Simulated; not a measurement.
# Cs2AgBiBr6, response to strain

Consider Cs2AgBiBr6 (space group Fm-3m, No. 225; a = 11.479 Å). Axes: x, y, z lie along the cube axes.

Strains are applied to the cell and any free atomic positions relax; under biaxial strain the out-of-plane vector relaxes too.

Calculations: PBE, no SOC.

Notes on the quantities. energy relative to the base: free energy F.

| biaxial strain, plane normal [111], relaxed out of plane (%) | energy relative to the base (meV/atom) |
|---|---|
| 0 | 0.0 |
| 0.63 | 0.3 |
| 1.25 | 1.0 |
| 1.88 | ? |
| 2.5 | 3.9 |

Task: Fit ΔE = Aε² + Bε³ (ε in %) to the rows shown and predict the withheld row.

Result: Least squares on the printed values gives A = 0.674 and B = -0.020 meV/atom (largest residual 0.0 meV/atom); this predicts 2.2 meV/atom, and the run gives 2.3 meV/atom, in agreement.

No phonon test of stability was made.
